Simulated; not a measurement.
A geometry from early in the relaxation of a constructed model of the (111) surface of fcc Ag, a layer of Fe in place of the third plane (bottom of the slab: a bare face, its two planes held).

```yaml
crystal:
  lattice:
    - [2.93338, 0.00000, 0.00000]
    - [-1.46669, 2.54038, 0.00000]
    - [0.00000, 0.00000, 28.00000]
  atoms:
    - { symbol: Ag, position: [0.33333, 0.66667, 0.28894] }
    - { symbol: Ag, position: [0.66667, 0.33333, 0.37448] }
    - { symbol: Ag, position: [0.00000, 0.00000, 0.46298] }
    - { symbol: Fe, position: [0.33333, 0.66667, 0.54124] }
    - { symbol: Ag, position: [0.66667, 0.33333, 0.61859] }
    - { symbol: Ag, position: [0.00000, 0.00000, 0.70493] }
```

Slab: 6 atoms, 11.8 Å thick at the start with caps and adatoms (thin: gaps and levels are the slab's own); k 15x15x1, smearing 0.1 eV, dipole-corrected; one frame; held to the start's symmetry, so lower structures may exist; spin-polarised, no spin-orbit, no U.

Task: Which of the free atoms feel forces over three tenths of the largest in PBE, and what are they? Held atoms (counted from 1): 1, 2.

Result: 

```json
[
 {"atom": "Ag3", "Fx (eV/Å)": "0.00", "Fy": "0.00", "Fz": "-0.17"},
 {"atom": "Ag5", "Fx (eV/Å)": "0.00", "Fy": "0.00", "Fz": "0.12"},
 {"atom": "Fe4", "Fx (eV/Å)": "0.00", "Fy": "0.00", "Fz": "-0.07"}
]
```
